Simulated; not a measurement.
The parent structure is HfO2 in the fluorite structure (space group Fm-3m, No. 225; a = 5.0976 Å).

Structures relaxed with PBE, PAW, 420 eV (no spin-orbit coupling).

Base:

Simulated powder pattern, Cu Kα1, λ = 1.54056 Å (kinematic, ideal powder, no thermal factors, no anomalous dispersion; the 14 strongest lines at most, above 2 %, up to 2θ = 90°):

| 2θ (°) | I/Imax (%) | hkl |
|---|---|---|
| 30.34 | 100 | (111) |
| 35.18 | 34 | (200) |
| 50.60 | 51 | (220) |
| 60.15 | 45 | (311) |
| 63.13 | 9.7 | (222) |
| 74.38 | 7.8 | (400) |
| 82.40 | 19 | (331) |
| 85.03 | 14 | (420) |

After one change:

Simulated powder pattern, Cu Kα1, λ = 1.54056 Å (kinematic, ideal powder, no thermal factors, no anomalous dispersion; the 14 strongest lines at most, above 2 %, up to 2θ = 90°):

| 2θ (°) | I/Imax (%) |
|---|---|
| 16.34 | 5.5 |
| 19.19 | 7.8 |
| 25.97 | 3.9 |
| 30.27 | 100 |
| 34.59 | 4.0 |
| 35.09 | 27 |
| 44.18 | 2.1 |
| 45.41 | 3.0 |
| 50.48 | 56 |
| 60.00 | 43 |
| 62.96 | 7.8 |
| 74.17 | 8.3 |
| 82.16 | 18 |
| 84.78 | 11 |

### Question
Name the change that was made.
(A) x(Zr) = 0.667, 9 atoms, Immm
(B) x(Zr) = 0.333, 9 atoms, I4/mmm
(C) x(Zr) = 0.25, 12 atoms, I4/mmm

### Answer
A, x(Zr) = 0.667, 9 atoms, Immm. Its volume per atom is 11.12 Å³ against 11.04 Å³, and its space group is Immm (No. 71).

Each cell is one ordered arrangement of few atoms, which overstates ordering effects compared with a random alloy. Whether these cells are dynamically stable was not tested. This is not the structure that HfO2 has at room temperature and ambient pressure.
